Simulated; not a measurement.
Consider Cs2NaBiF6 (space group Fm-3m, No. 225; a = 9.152 Å). Axes: x, y, z lie along the cube axes.

Structures relaxed with PBEsol (PAW; 420 eV plane waves; no SOC), earlier PAW set.

Base:

Simulated powder pattern, Cu Kα1, λ = 1.54056 Å (kinematic, ideal powder, no thermal factors, no anomalous dispersion; the 8 strongest lines at most, above 2 %, up to 2θ = 90°):

```json
[
 {"2θ (°)": "16.76", "I/Imax (%)": "35", "hkl": "(111)"},
 {"2θ (°)": "27.54", "I/Imax (%)": "100", "hkl": "(220)"},
 {"2θ (°)": "32.42", "I/Imax (%)": "21", "hkl": "(311)"},
 {"2θ (°)": "39.35", "I/Imax (%)": "35", "hkl": "(400)"},
 {"2θ (°)": "48.70", "I/Imax (%)": "43", "hkl": "(422)"},
 {"2θ (°)": "56.86", "I/Imax (%)": "23", "hkl": "(440)"},
 {"2θ (°)": "64.32", "I/Imax (%)": "19", "hkl": "(620)"},
 {"2θ (°)": "78.08", "I/Imax (%)": "22", "hkl": "(642)"}
]
```

Now apply this change: uniaxial stress, 8 GPa compression along z, with the cell and atoms free to relax against it.

Task: Predict the new powder pattern.

Result: 
Simulated powder pattern, Cu Kα1, λ = 1.54056 Å (kinematic, ideal powder, no thermal factors, no anomalous dispersion; the 8 strongest lines at most, above 2 %, up to 2θ = 90°):

```json
[
 {"2θ (°)": "17.03", "I/Imax (%)": "55", "hkl": "(111)"},
 {"2θ (°)": "26.83", "I/Imax (%)": "58", "hkl": "(220)"},
 {"2θ (°)": "28.54", "I/Imax (%)": "100", "hkl": "(202)"},
 {"2θ (°)": "31.95", "I/Imax (%)": "23", "hkl": "(311)"},
 {"2θ (°)": "38.31", "I/Imax (%)": "42", "hkl": "(400)"},
 {"2θ (°)": "48.46", "I/Imax (%)": "48", "hkl": "(422)"},
 {"2θ (°)": "51.56", "I/Imax (%)": "20", "hkl": "(224)"},
 {"2θ (°)": "59.07", "I/Imax (%)": "22", "hkl": "(404)"}
]
```

The indices refer to the base's conventional cell; one index is shown for lines that coincide. The space group is now I4/mmm (No. 139).

Load acts through the strain it causes; cell and atoms are relaxed under it. Beyond what the load breaks, stability against distortions was not tested.
